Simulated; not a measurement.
Start of a relaxation of (Ti,Al)C alloy cell Al3TiC4 (rock salt start), prepared with a machine-learned potential:

```yaml
crystal:
  lattice:
    - [0.00000, 4.32741, 4.32741]
    - [4.32048, 0.00198, 4.32543]
    - [4.32048, 4.32543, 0.00198]
  atoms:
    - { symbol: Al, position: [0.99998, 0.99999, 0.00001] }
    - { symbol: Al, position: [0.99998, 0.00000, 0.50000] }
    - { symbol: Ti, position: [0.00000, 0.50000, 0.00000] }
    - { symbol: Al, position: [0.00000, 0.50001, 0.49999] }
    - { symbol: Al, position: [0.50000, 0.00001, 0.99999] }
    - { symbol: Al, position: [0.50000, 0.00001, 0.49999] }
    - { symbol: Ti, position: [0.49999, 0.50000, 0.00000] }
    - { symbol: Al, position: [0.49998, 0.49999, 0.50001] }
    - { symbol: C, position: [0.25000, 0.25314, 0.24686] }
    - { symbol: C, position: [0.24783, 0.25216, 0.75218] }
    - { symbol: C, position: [0.25219, 0.74784, 0.24782] }
    - { symbol: C, position: [0.25001, 0.74685, 0.75315] }
    - { symbol: C, position: [0.75001, 0.25315, 0.24685] }
    - { symbol: C, position: [0.74785, 0.25218, 0.75216] }
    - { symbol: C, position: [0.75216, 0.74782, 0.24784] }
    - { symbol: C, position: [0.75001, 0.74684, 0.75316] }
```

All values below come from PBE (plane waves to 420 eV, PAW). Scalar-relativistic, without spin–orbit coupling; the runs are not spin-polarised. Its k-point mesh 6×6×6, Fermi–Dirac width 0.05 eV.

Held fixed: nothing of the cell; free forces relaxed under 0.03 eV/Å.

What does it relax into, and how much energy is released?

The energy falls by 0.085 eV, and the end has space group Cmmm, which the start had and the run cannot lower.

```yaml
crystal:
  lattice:
    - [0.00000, 4.32838, 4.32838]
    - [4.27887, 0.02488, 4.30350]
    - [4.27887, 4.30350, 0.02488]
  atoms:
    - { symbol: Al, position: [0.00000, 0.00000, 0.00000] }
    - { symbol: Al, position: [0.00000, 0.00000, 0.50000] }
    - { symbol: Ti, position: [0.00000, 0.50000, 0.00000] }
    - { symbol: Al, position: [0.00000, 0.50000, 0.50000] }
    - { symbol: Al, position: [0.50000, 0.00000, 0.00000] }
    - { symbol: Al, position: [0.50000, 0.00000, 0.50000] }
    - { symbol: Ti, position: [0.50000, 0.50000, 0.00000] }
    - { symbol: Al, position: [0.50000, 0.50000, 0.50000] }
    - { symbol: C, position: [0.25000, 0.24942, 0.25058] }
    - { symbol: C, position: [0.25081, 0.24919, 0.74919] }
    - { symbol: C, position: [0.24919, 0.75081, 0.25081] }
    - { symbol: C, position: [0.25000, 0.75058, 0.74942] }
    - { symbol: C, position: [0.75000, 0.24942, 0.25058] }
    - { symbol: C, position: [0.75081, 0.24919, 0.74919] }
    - { symbol: C, position: [0.74919, 0.75081, 0.25081] }
    - { symbol: C, position: [0.75000, 0.75058, 0.74942] }
```
